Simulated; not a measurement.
The parent structure is TiPt in the CsCl type structure (space group Pm-3m, No. 221; relaxed with 0.1 eV smearing).

```
CELL_PARAMETERS angstrom
      3.14123     0.00000     0.00000
      0.00000     3.14123     0.00000
      0.00000     0.00000     3.14123
ATOMIC_POSITIONS crystal
  Ti 0.50000 0.50000 0.50000
  Pt 0.00000 0.00000 0.00000
```

Cartesian axes are those of the cell as printed.

All numbers come from PBEsol (PAW, no spin-orbit coupling).

Base values:

* **Band gap**: zero

The change: a pure shear with ε_xy = ε_yx = -0.0078, atoms relaxed at fixed cell.

### Question
How does this affect the stress?

### Answer
The stress (xx, yy, zz, yz, xz, xy; compression positive) comes out as (0.0, 0.0, 0.0, 0.0, 0.0, 0.9) GPa.

### Question
How does this affect the energy relative to the base?

### Answer
The energy goes up by 0.7 meV/atom.

### Question
What does the calculation give for the band gap after the change?

### Answer
The band gap is still zero.

The cells carry an imposed strain or load. Stability against distortions was not tested. All final runs are without spin polarisation.
